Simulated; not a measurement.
Cu on the 1x1 (100) surface of fcc Cu, one in a 2x2 cell, energies for each (26.4 Å²). Energies are against an atom of fcc Cu, without zero-point or thermal terms; each row is named by its start. Symmetry held the adatom over its starting site while heights relaxed, so the bridge and top sites needn't be minima.

The numbers are results of PBE (plane waves to 420 eV, PAW), not measurements.

Q: Which site binds most strongly?
A) bridge Cu-Cu (span 2.6 Å)
B) hollow Cu-Cu-Cu-Cu over Cu at depth 1.8 Å
C) top Cu

A: B, hollow Cu-Cu-Cu-Cu over Cu at depth 1.8 Å. Adsorption energies: hollow Cu-Cu-Cu-Cu over Cu at depth 1.8 Å 0.59 eV; bridge Cu-Cu (span 2.6 Å) 1.15 eV; top Cu 1.54 eV.
